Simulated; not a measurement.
ZrS2: response to strain

The reference is ZrS2 in the CdI2 type structure (space group P-3m1, No. 164; a = 3.6348 Å, c = 5.7196 Å; layered, stacked along the Cartesian z axis). Axes: x lies along a and z along c of the hexagonal cell.

Strains are applied to the cell and any free atomic positions relax.

Computed with PBE-D3(BJ) (PAW, no SOC).

Candidates:
(a) uniaxial strain ε_xx = −1.50 %
(b) uniaxial strain ε_xx = −2.50 %
(c) uniaxial strain ε_xx = −2.00 %
(d) uniaxial strain ε_xx = −0.50 %

For the base:

```
Item       Result
--------  -------
Band gap  0.66 eV
```

**Question.** Order them by band gap, lowest first.

**Answer.** (b) uniaxial strain ε_xx = −2.50 % (0.49 eV), (c) uniaxial strain ε_xx = −2.00 % (0.53 eV), (a) uniaxial strain ε_xx = −1.50 % (0.56 eV), (d) uniaxial strain ε_xx = −0.50 % (0.63 eV)

Whether these cells are dynamically stable was not tested.
